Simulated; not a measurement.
Base system: CsPbCl₃ in the cubic perovskite structure (space group Pm-3m, No. 221; a = 5.6188 Å). Axes: x, y, z lie along the cube axes.

All numbers come from PBEsol/PAW, spin-orbit coupling left out.

It is then changed as follows: uniaxial strain ε_zz = +1.20 %, all other strain components held at zero; the atoms relax in the strained cell.

Question: Predict the stress tensor and what it implies for the stiffness.

Answer: Stress of the strained cell less that of the base (GPa, compression positive):
```
  -0.09    0.00    0.00
   0.00   -0.09    0.00
   0.00    0.00   -0.66
```

Then −Δσ_ii/ε with ε = 0.0120 gives relaxed-ion elastic constants: C33 ≈ 55 GPa.

Stability against distortions was not tested. Many cubic perovskites are stable only at high temperature; tilts and polar distortions were not tested. This is not the structure that CsPbCl3 has at room temperature and ambient pressure.
